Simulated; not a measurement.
An input (PBE (PAW; 420 eV plane waves; no spin-orbit coupling), earlier PAW set):

Input:
```yaml
crystal:
  lattice:
    - [5.3318347883, 0, 0]
    - [-2.6659173941, 4.6175043754, 0]
    - [0, 0, 5.3475853127]
  atoms:
    - { symbol: K, position: [0.3333333333, 0.6666666667, 0.7741497082] }
    - { symbol: K, position: [0.6666666667, 0.3333333333, 0.2258502918] }
    - { symbol: Pt, position: [0, 0, 0.5] }
    - { symbol: C, position: [0, 0, 0.8779895508] }
    - { symbol: C, position: [0, 0, 0.1220104492] }
basis: { ecutwfc: 420, ecutrho_ratio: 4, xc_grid: 2, fft_grid_basis: typed }
kpoints: { mp_grid: { grid: [7, 7, 7] } }
hamiltonian:
  xc: pbe
  dispersion: none
  pseudopotentials: { paw: { folder: ./paw }, kind: paw }
scf: { occupations: { method: fermi_dirac, width: 0.05 }, convergence: { dr2_threshold: 0.0000000005 } }
relax: { f_tol: 0.005, max_steps: 50 }
output: { forces: true, stress: true }
checkpoint: { write: state.ck, write_every: 1000 }
```

Q: Which symmetry and how many k-points will the program report, and about how many plane waves at Γ?

A: Space group P-3m1 (ITA 164) with 12 operations, k-points 44 of 343, and 2543 plane waves at Γ.

Q: And the final pressure?

A: -3.07 GPa (compression positive).

The cells carry an imposed strain or load. Stability against distortions was not tested. The cell was made from K₂PtC₂ (space group P-3m1, No. 164; a cell from a computed database, its experimental status unchecked) by this change: isotropic strain +2.33 %.
